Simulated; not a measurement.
Take Mg2Ge in the anti-fluorite structure (space group Fm-3m, No. 225; a = 6.4212 Å) as the base.

It is then changed as follows: every lattice vector is shortened by 0.13 %, atoms relaxed at fixed cell.

Levels (PAW, earlier PAW set): PBE (420 eV, no spin-orbit coupling); HSE06 (420 eV, no spin-orbit coupling); PBE+SOC (420 eV, noncollinear with spin-orbit coupling); HSE06+SOC (420 eV, noncollinear with spin-orbit coupling).

One geometry, relaxed with PBE, under each level:

Notes on the quantities. hole mass: degenerate bands, along [100].

The valence-band top lists the three highest levels at Γ (Kramers pairs under SOC), from the VBM.

```json
[
 {"level": "PBE", "band gap": "0.16 eV", "lowest conduction level above the VBM at special points": "X 0.16 eV; K 0.71 eV; U 0.71 eV; Γ 0.97 eV", "valence-band top at Γ": "0.00, 0.00, 0.00 eV", "electron mass": "0.55 mₑ along k, 0.19 mₑ across (at X)", "hole mass": "–", "pressure": "0.20 GPa"},
 {"level": "HSE06", "band gap": "0.53 eV", "lowest conduction level above the VBM at special points": "X 0.53 eV; K 1.14 eV; U 1.14 eV; Γ 1.61 eV", "valence-band top at Γ": "–", "electron mass": "–", "hole mass": "–", "pressure": "–"},
 {"level": "PBE+SOC", "band gap": "0.10 eV", "lowest conduction level above the VBM at special points": "X 0.10 eV; K 0.64 eV; U 0.64 eV; L 0.89 eV", "valence-band top at Γ": "0.00, 0.00, -0.19 eV", "electron mass": "0.55 mₑ along k, 0.19 mₑ across (at X)", "hole mass": "0.091, 0.33 mₑ (at Γ)", "pressure": "0.19 GPa"},
 {"level": "HSE06+SOC", "band gap": "0.46 eV", "lowest conduction level above the VBM at special points": "X 0.46 eV; K 1.07 eV; U 1.07 eV; Γ 1.55 eV", "valence-band top at Γ": "0.00, 0.00, -0.21 eV", "electron mass": "–", "hole mass": "–", "pressure": "–"}
]
```

Single points use the geometry relaxed with PBE. HSE06 was sampled on its mesh, a few special points and the semilocal edge points, so its gap is an upper bound. Differences between runs with and without spin-orbit coupling are approximate. The cells carry an imposed strain or load. Masses are band curvatures over ±0.01 Å⁻¹ around the edge. Along k means along the line from Γ to the band edge. Stability against distortions was not tested. A zero or small gap of Mg2Ge can be the functional's error rather than a property of the material.
